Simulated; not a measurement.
We consider L1₂ (Cu3Au-type) Pd₃Fe, described by r²SCAN+rVV10 (PAW).

Run with plane-wave cutoff 560 eV, 14×14×14 k mesh, Fermi–Dirac smearing 0.05 eV, spin-polarised with parallel moments, scalar-relativistic PAW data made under PBE.

Response to compression and expansion:

```json
[
 {"V (Å³/atom)": "13.355", "P (GPa)": "14.20", "moment (μB per cell of 4 atoms)": "4.43"},
 {"V (Å³/atom)": "13.639", "P (GPa)": "8.87", "moment (μB per cell of 4 atoms)": "4.45"},
 {"V (Å³/atom)": "13.923", "P (GPa)": "4.16", "moment (μB per cell of 4 atoms)": "4.46"},
 {"V (Å³/atom)": "14.207", "P (GPa)": "-0.01", "moment (μB per cell of 4 atoms)": "4.46"},
 {"V (Å³/atom)": "14.491", "P (GPa)": "-3.69", "moment (μB per cell of 4 atoms)": "4.47"},
 {"V (Å³/atom)": "14.775", "P (GPa)": "-6.95", "moment (μB per cell of 4 atoms)": "4.47"},
 {"V (Å³/atom)": "15.059", "P (GPa)": "-9.82", "moment (μB per cell of 4 atoms)": "4.48"}
]
```
